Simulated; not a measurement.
Consider the energy of configuration A over configuration B. The value is E(A) − E(B).

Cell A: a sheet of composition Nb2C built on NbC (rock salt, Fm-3m) (111), with 2 atoms on that crystal's sites, 3 atoms, hexagonal cell of 3.17 Å (8.7 Å²), symmetry P-6m2, 2.6 Å thick under 16 Å of vacuum, in-plane vectors held at the crystal's; planes from bottom to top: Nb | C | Nb; spin state with PBE: run without spin, k-point mesh 11×11×1.
```xyz
3
Lattice="3.1715 0.0000 0.0000 -1.5857 2.7466 0.0000 0.0000 0.0000 18.5895" Properties=species:S:1:pos:R:3 pbc="T T T"
Nb     0.0000     1.8311    10.6149
C      0.0000     0.0000     9.2948
Nb     0.0000     1.8311     7.9746
```

Cell B: a sheet of composition Nb2C laid out as a (111) plane of NbC (rock salt, Fm-3m), 3 atoms, hexagonal cell of 3.17 Å (8.7 Å²), symmetry P-3m1, 2.3 Å thick under 16 Å of vacuum, in-plane vectors held at the crystal's; planes from bottom to top: Nb | C | Nb; all atoms within 0.5 Å of the crystal's sites, so no reconstruction; a model cell; spin state with PBE: run without spin, k-point mesh 11×11×1.
```yaml
crystal:
  lattice:
    - [3.17149, 0.00000, 0.00000]
    - [-1.58574, 2.74659, 0.00000]
    - [0.00000, 0.00000, 18.58951]
  atoms:
    - { symbol: Nb, position: [0.33333, 0.66667, 0.56273] }
    - { symbol: C, position: [0.00000, 0.00000, 0.50000] }
    - { symbol: Nb, position: [0.66667, 0.33333, 0.43727] }
```

All numbers come from an electronic-structure code, plane waves with PAW, its PAW set soft_1, cutoff 420 eV. The structures are at rest with PBE, within the held lattices. Neutral cells; Fermi-Dirac smearing of at most 0.05 eV in the solids, energies taken to zero width. A dispersion term (D3(BJ), or D4 for r2SCAN) was computed beside these levels and is taken off wherever the name lacks it. Nuclei at rest; no vibrational terms. Cell A has symmetry P-6m2 and got no random move, so less symmetric positions, which may lie lower, weren't tried. Cell B has symmetry P-3m1 and got no random move, so less symmetric positions, which may lie lower, weren't tried.

**Question.** What is the computed value (PBE)?

**Answer.** 1.26 eV for A less B, so B lies lower.
